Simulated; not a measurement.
Structures of equal composition on the (111) surface of fcc Pt: a pseudomorphic layer of Ru in the host's stacking; a pseudomorphic layer of Ru in the other hollow. The slabs share one bottom face, and each structure is named by its start. These are constructed structures in small cells; real faces may alloy, dewet or reconstruct in larger ones, and not all known structures of the face are among them. Slabs of six Pt planes under the Ru layer, Fermi-Dirac smearing of 0.1 eV. Bottom of the slabs: a bare face, its two planes held. Relaxed from the named starts with such symmetry as they have, on meshes of like density; energies extrapolated to zero smearing; no spin-orbit coupling, no U. Spin-polarised runs, if any, are marked in brackets, and their order is one that fits the cell; the others ran without spin.

Level of theory: PBE (plane waves to 420 eV, PAW).

Q: Put the candidates in order of energy per 1x1 cell, lowest first, for PBE.

A: a pseudomorphic layer of Ru in the host's stacking (0.000 eV), a pseudomorphic layer of Ru in the other hollow (0.110 eV)
